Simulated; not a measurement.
Cell and atoms of amorphous Si24O30C8N6H6: The frame is taken from the quench, at a set temperature of 300 K (mean kinetic temperature of the stretch 401 K), run with the CHGNet potential and a short-range wall. O and N atoms were pushed apart under 1.9 Å during the dynamics, to hinder bonds among them. The volume is set by the preparation, not predicted. It is a model cell: composition and starting density were chosen by hand, and all elements were melted together. Levels lie close to the Fermi energy in this frame, and no moments were tried. The stretch lasted under a few ps.

```
CELL_PARAMETERS angstrom
     10.03839     0.00000     0.00000
      0.00000    10.03839     0.00000
      0.00000     0.00000    10.03839
ATOMIC_POSITIONS crystal
  Si 0.10554 0.78768 0.41935
  Si 0.49116 0.43791 0.74963
  Si 0.58672 0.21383 0.98796
  Si 0.72325 0.02927 0.31883
  Si 0.99273 0.93085 0.17669
  Si 0.14540 0.28979 0.22163
  Si 0.28006 0.80136 0.61259
  Si 0.38732 0.66010 0.96843
  Si 0.86655 0.60390 0.43999
  Si 0.22996 0.27336 0.63982
  Si 0.37293 0.46749 0.21182
  Si 0.72916 0.26685 0.79058
  Si 0.84936 0.10249 0.58441
  Si 0.21480 0.00151 0.80804
  Si 0.62390 0.29556 0.19981
  Si 0.44022 0.92292 0.34322
  Si 0.29280 0.99395 0.49672
  Si 0.96781 0.37801 0.63901
  Si 0.40491 0.96297 0.02909
  Si 0.91929 0.86245 0.78044
  Si 0.84333 0.06002 0.02412
  Si 0.69985 0.60700 0.66139
  Si 0.29143 0.63391 0.45629
  Si 0.89491 0.45969 0.18200
  O  0.59277 0.68713 0.76637
  O  0.27350 0.35509 0.14202
  O  0.40197 0.97579 0.18608
  O  0.10369 0.18189 0.10547
  O  0.20292 0.15284 0.75236
  O  0.03368 0.40203 0.24249
  O  0.51511 0.40902 0.25190
  O  0.79413 0.98334 0.17444
  O  0.91082 0.46084 0.50111
  O  0.37855 0.35103 0.67133
  O  0.95316 0.74008 0.46612
  O  0.08185 0.89451 0.29957
  O  0.50118 0.08256 0.96697
  O  0.41548 0.74214 0.33027
  O  0.43928 0.81515 0.97401
  O  0.25430 0.99433 0.96478
  O  0.12648 0.39530 0.64679
  O  0.76609 0.36697 0.20740
  O  0.30527 0.49079 0.36285
  O  0.08224 0.91490 0.76299
  O  0.71241 0.63836 0.49673
  O  0.86103 0.97221 0.68083
  O  0.63595 0.16124 0.29167
  O  0.95991 0.21876 0.59007
  O  0.97801 0.62422 0.72176
  O  0.63090 0.44958 0.66437
  O  0.41236 0.59927 0.11979
  O  0.87445 0.59684 0.27217
  O  0.84031 0.03712 0.43149
  O  0.55616 0.31451 0.86147
  C  0.89737 0.36170 0.80307
  C  0.00054 0.10572 0.09917
  C  0.69174 0.17994 0.63752
  C  0.49084 0.60733 0.82661
  C  0.90657 0.44314 0.90940
  C  0.24151 0.17635 0.47516
  C  0.86851 0.68544 0.74010
  C  0.97309 0.84150 0.02442
  N  0.88573 0.90449 0.94469
  N  0.91975 0.48947 0.01998
  N  0.74483 0.16768 0.94863
  N  0.61260 0.90684 0.35762
  N  0.19836 0.21278 0.36141
  N  0.34382 0.94098 0.71510
  H  0.63116 0.83053 0.42063
  H  0.65570 0.25357 0.56548
  H  0.48996 0.68305 0.30742
  H  0.61578 0.10387 0.64251
  H  0.01674 0.74351 0.00144
  H  0.41453 0.00316 0.67851
```

Calculation: PBE, scalar-relativistic without spin-orbit coupling (plane waves to 420 eV, PAW). Sampling: the zone centre alone; Fermi-Dirac width 0.02 eV; no spin polarisation. One k-point is coarse where levels lie close to the Fermi energy, as here: forces can move by some tenths of an eV/Å on a denser mesh.

Question: What static pressure (without the ions' kinetic part) does the frame have on this sampling and cutoff?

Answer: 2.04 GPa

Question: List the forces that the calculation returns.

Answer: 
```json
[
 {"atom": "Si1", "Fx": "1.07", "Fy": "-0.54", "Fz": "2.52"},
 {"atom": "Si2", "Fx": "-1.60", "Fy": "1.06", "Fz": "0.95"},
 {"atom": "Si3", "Fx": "-0.45", "Fy": "-0.84", "Fz": "2.04"},
 {"atom": "Si4", "Fx": "0.18", "Fy": "-1.35", "Fz": "0.18"},
 {"atom": "Si5", "Fx": "-0.09", "Fy": "2.37", "Fz": "-1.80"},
 {"atom": "Si6", "Fx": "1.90", "Fy": "-1.17", "Fz": "0.58"},
 {"atom": "Si7", "Fx": "-0.56", "Fy": "-0.60", "Fz": "0.68"},
 {"atom": "Si8", "Fx": "-0.22", "Fy": "0.20", "Fz": "-1.89"},
 {"atom": "Si9", "Fx": "-0.22", "Fy": "1.00", "Fz": "-1.61"},
 {"atom": "Si10", "Fx": "1.87", "Fy": "-1.16", "Fz": "0.20"},
 {"atom": "Si11", "Fx": "-1.54", "Fy": "0.19", "Fz": "0.07"},
 {"atom": "Si12", "Fx": "1.47", "Fy": "-0.05", "Fz": "2.00"},
 {"atom": "Si13", "Fx": "-0.56", "Fy": "-1.19", "Fz": "-0.85"},
 {"atom": "Si14", "Fx": "-0.98", "Fy": "0.05", "Fz": "0.37"},
 {"atom": "Si15", "Fx": "-1.63", "Fy": "0.81", "Fz": "0.14"},
 {"atom": "Si16", "Fx": "-0.26", "Fy": "-1.20", "Fz": "-1.96"},
 {"atom": "Si17", "Fx": "-0.05", "Fy": "0.36", "Fz": "-1.95"},
 {"atom": "Si18", "Fx": "0.22", "Fy": "0.50", "Fz": "-1.46"},
 {"atom": "Si19", "Fx": "-1.13", "Fy": "-0.09", "Fz": "-1.66"},
 {"atom": "Si20", "Fx": "1.32", "Fy": "0.91", "Fz": "0.39"},
 {"atom": "Si21", "Fx": "1.87", "Fy": "-0.02", "Fz": "0.07"},
 {"atom": "Si22", "Fx": "-0.33", "Fy": "1.41", "Fz": "1.45"},
 {"atom": "Si23", "Fx": "0.48", "Fy": "-0.27", "Fz": "-1.42"},
 {"atom": "Si24", "Fx": "0.40", "Fy": "0.81", "Fz": "2.07"},
 {"atom": "O25", "Fx": "0.36", "Fy": "-0.66", "Fz": "-0.74"},
 {"atom": "O26", "Fx": "0.94", "Fy": "1.07", "Fz": "0.01"},
 {"atom": "O27", "Fx": "0.50", "Fy": "-0.09", "Fz": "1.76"},
 {"atom": "O28", "Fx": "1.47", "Fy": "2.16", "Fz": "-0.64"},
 {"atom": "O29", "Fx": "-0.14", "Fy": "1.84", "Fz": "-0.21"},
 {"atom": "O30", "Fx": "-0.96", "Fy": "-0.05", "Fz": "-0.03"},
 {"atom": "O31", "Fx": "2.18", "Fy": "-1.87", "Fz": "0.10"},
 {"atom": "O32", "Fx": "-0.48", "Fy": "0.06", "Fz": "-0.44"},
 {"atom": "O33", "Fx": "0.12", "Fy": "-0.49", "Fz": "1.50"},
 {"atom": "O34", "Fx": "-0.38", "Fy": "-0.42", "Fz": "0.30"},
 {"atom": "O35", "Fx": "0.27", "Fy": "-0.30", "Fz": "-0.16"},
 {"atom": "O36", "Fx": "0.91", "Fy": "-0.67", "Fz": "0.95"},
 {"atom": "O37", "Fx": "-1.29", "Fy": "-1.38", "Fz": "0.23"},
 {"atom": "O38", "Fx": "-0.47", "Fy": "0.38", "Fz": "0.98"},
 {"atom": "O39", "Fx": "0.71", "Fy": "1.34", "Fz": "0.88"},
 {"atom": "O40", "Fx": "0.25", "Fy": "0.10", "Fz": "0.25"},
 {"atom": "O41", "Fx": "0.49", "Fy": "0.82", "Fz": "0.14"},
 {"atom": "O42", "Fx": "0.93", "Fy": "0.19", "Fz": "-0.18"},
 {"atom": "O43", "Fx": "0.06", "Fy": "1.45", "Fz": "-0.42"},
 {"atom": "O44", "Fx": "-0.15", "Fy": "-0.61", "Fz": "0.92"},
 {"atom": "O45", "Fx": "0.40", "Fy": "-0.33", "Fz": "0.41"},
 {"atom": "O46", "Fx": "-1.05", "Fy": "1.06", "Fz": "-0.90"},
 {"atom": "O47", "Fx": "-0.40", "Fy": "0.77", "Fz": "0.26"},
 {"atom": "O48", "Fx": "-0.17", "Fy": "-0.17", "Fz": "-0.40"},
 {"atom": "O49", "Fx": "0.27", "Fy": "-0.87", "Fz": "0.59"},
 {"atom": "O50", "Fx": "1.28", "Fy": "0.79", "Fz": "-0.47"},
 {"atom": "O51", "Fx": "-0.44", "Fy": "-1.59", "Fz": "0.76"},
 {"atom": "O52", "Fx": "-0.56", "Fy": "-0.65", "Fz": "0.58"},
 {"atom": "O53", "Fx": "-0.05", "Fy": "0.80", "Fz": "0.08"},
 {"atom": "O54", "Fx": "1.49", "Fy": "0.48", "Fz": "-1.09"},
 {"atom": "C55", "Fx": "-2.75", "Fy": "0.91", "Fz": "0.12"},
 {"atom": "C56", "Fx": "-2.01", "Fy": "-3.46", "Fz": "1.70"},
 {"atom": "C57", "Fx": "0.05", "Fy": "0.06", "Fz": "-0.78"},
 {"atom": "C58", "Fx": "-0.46", "Fy": "-1.74", "Fz": "-0.17"},
 {"atom": "C59", "Fx": "0.50", "Fy": "-1.22", "Fz": "0.25"},
 {"atom": "C60", "Fx": "-0.27", "Fy": "0.41", "Fz": "1.35"},
 {"atom": "C61", "Fx": "0.27", "Fy": "-0.29", "Fz": "-1.59"},
 {"atom": "C62", "Fx": "1.22", "Fy": "-1.92", "Fz": "2.26"},
 {"atom": "N63", "Fx": "-2.04", "Fy": "0.81", "Fz": "-1.77"},
 {"atom": "N64", "Fx": "-0.55", "Fy": "0.38", "Fz": "-1.72"},
 {"atom": "N65", "Fx": "-1.07", "Fy": "1.56", "Fz": "-2.59"},
 {"atom": "N66", "Fx": "-0.66", "Fy": "0.86", "Fz": "0.07"},
 {"atom": "N67", "Fx": "-0.07", "Fy": "0.20", "Fz": "-0.82"},
 {"atom": "N68", "Fx": "-0.51", "Fy": "-1.33", "Fz": "-0.60"},
 {"atom": "H69", "Fx": "0.65", "Fy": "-0.23", "Fz": "0.20"},
 {"atom": "H70", "Fx": "0.15", "Fy": "0.00", "Fz": "-0.09"},
 {"atom": "H71", "Fx": "0.05", "Fy": "0.72", "Fz": "-0.25"},
 {"atom": "H72", "Fx": "-0.38", "Fy": "-0.42", "Fz": "0.43"},
 {"atom": "H73", "Fx": "-0.18", "Fy": "0.28", "Fz": "-0.33"},
 {"atom": "H74", "Fx": "0.80", "Fy": "0.08", "Fz": "0.23"}
]
```
(forces in eV/Å)
